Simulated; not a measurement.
Unnamed-code run on GeO2 (P4_2/mnm, 6 atoms in the cell): self-consistent single point.

Method: PBE, PAW files (plane waves; the unnamed code).

The change in words: lattice scaled by 0.98. Reference geometry:
```
CELL_PARAMETERS angstrom
      4.38948     0.00000     0.00000
      0.00000     4.38948     0.00000
      0.00000     0.00000     2.86155
ATOMIC_POSITIONS crystal
  Ge 0.50000 0.50000 0.50000
  Ge 0.00000 0.00000 0.00000
  O  0.69423 0.69423 0.00000
  O  0.30577 0.30577 0.00000
  O  0.80577 0.19423 0.50000
  O  0.19423 0.80577 0.50000
```

Reference input (self-consistent single point, DFT, PBE, plane waves, PAW files): kpoints.mp_grid.grid = 7 7 10; hamiltonian.xc = pbe; hamiltonian.pseudopotentials = {kind: paw} (the program's default PAW files); scf.occupations.method = fermi_dirac; scf.occupations.width = 0.05 eV. This run's input differs from it in these lines:

Unnamed-code input:
```diff
@@ -2,12 +2,12 @@
   lattice:
-    - [4.389475, 0.000000, 0.000000]
-    - [0.000000, 4.389475, 0.000000]
-    - [0.000000, 0.000000, 2.861552]
+    - [4.301686, 0.000000, 0.000000]
+    - [0.000000, 4.301686, 0.000000]
+    - [0.000000, 0.000000, 2.804321]
   atoms:
-    - { symbol: Ge, position_ang: [2.194738, 2.194738, 1.430776] }
+    - { symbol: Ge, position_ang: [2.150843, 2.150843, 1.402160] }
     - { symbol: Ge, position_ang: [0.000000, 0.000000, 0.000000] }
-    - { symbol: O, position_ang: [3.047305, 3.047305, 0.000000] }
-    - { symbol: O, position_ang: [1.342170, 1.342170, 0.000000] }
-    - { symbol: O, position_ang: [3.536907, 0.852568, 1.430776] }
-    - { symbol: O, position_ang: [0.852568, 3.536907, 1.430776] }
+    - { symbol: O, position_ang: [2.986359, 2.986359, 0.000000] }
+    - { symbol: O, position_ang: [1.315327, 1.315327, 0.000000] }
+    - { symbol: O, position_ang: [3.466170, 0.835516, 1.402160] }
+    - { symbol: O, position_ang: [0.835516, 3.466170, 1.402160] }
 kpoints:
```

Log, with long lists cut:

```
SCF iter   1: F=—  HF=-10860.154673 eV  |F-HF|=—  |Δ(HF+E_count)|=         —  Δρ=1.34e-1  dr2=5.09e0  ethr=3.10e-3  ⟨swp⟩=5.9  Hψ=7939  notcnv=0
all-band conjugate gradients solve this SCF's bands
preconditioner: auto → Resta (q_TF=auto, 2.729 Å⁻¹)
SCF iter   2: F=—  HF=-10858.854782 eV  |F-HF|=—  |Δ(HF+E_count)|=    1.30e0  Δρ=5.67e-2  dr2=6.78e-1  ethr=3.10e-3  ⟨swp⟩=2.1  Hψ=3577  notcnv=0  defer=100
   [... lines left out ...]
SCF iter   5: F=—  HF=-10858.717952 eV  |F-HF|=—  |Δ(HF+E_count)|=   1.20e-3  Δρ=1.72e-3  dr2=1.10e-3  ethr=7.29e-6  ⟨swp⟩=2.0  Hψ=3500  notcnv=0  defer=100
SCF iter   6: F=—  HF=-10858.719101 eV  |F-HF|=—  |Δ(HF+E_count)|=   1.15e-3  Δρ=2.64e-4  dr2=2.13e-5  ethr=2.12e-6  ⟨swp⟩=2.0  Hψ=2780  notcnv=0  defer=100
SCF iter   7: F=—  HF=-10858.719014 eV  |F-HF|=—  |Δ(HF+E_count)|=   8.70e-5  Δρ=4.19e-5  dr2=7.37e-7  ethr=4.10e-8  ⟨swp⟩=2.0  Hψ=3480  notcnv=0  defer=100
SCF iter   8: F=-10858.719014 eV  HF=-10858.719014 eV  |F-HF|=9.91e-9  |Δ(HF+E_count)|=   2.25e-7  Δρ=7.17e-6  dr2=2.95e-8  ethr=1.92e-10  ⟨swp⟩=10.2  Hψ=9225  notcnv=0
SCF 1 converged in 8 iterations: F = -10858.719014 eV  dr2 = 2.95e-8
Free energy (F): -10858.719014 eV
Internal energy: -10858.719014 eV  (E = F + TS)
E sigma→0 (E₀):  -10858.719014 eV
Fermi energy:    13.009696 eV
--- Forces (eV/Å), atoms counted from 1 ---
  atom   1  Ge     0.00000000     0.00000000     0.00000000
  atom   2  Ge     0.00000000     0.00000000     0.00000000
  atom   3  O      0.34418365     0.34418365     0.00000000
  atom   4  O     -0.34418365    -0.34418365     0.00000000
  atom   5  O     -0.34418365     0.34418365     0.00000000
  atom   6  O      0.34418365    -0.34418365     0.00000000
--- Stress (GPa, compression-positive) ---
       32.285712       0.000000       0.000000
        0.000000      32.285712       0.000000
        0.000000       0.000000      40.159763
  P = ⅓ Tr σ = 34.9104 GPa (349.104 kbar)
  The stress holds the Pulay correction. Without it, at fixed plane waves, as pw.x and ABINIT print it: P = 34.2356 GPa
```

The run converged in 8 iterations. Against the reference run the free energy goes up by 81.6 meV/atom, the pressure goes from 14.56 to 34.91 GPa, the largest force goes from 0.120 to 0.487 eV/Å and the gap on the mesh goes from 1.966 to 2.889 eV.

The starting cell comes from a database of computed structures (which also holds hypothetical and non-ambient phases and stackings), without a prior relaxation at this level. Its lattice was rescaled by a random factor within 2.5 % of one. For this run, on top of that: lattice scaled by 0.98. With a pressure of about 35 GPa the cell is away from its equilibrium volume at this level. The unnamed code's pressure includes its estimate of the finite-basis (Pulay) stress. Without the estimate this run gives 34.24 GPa.
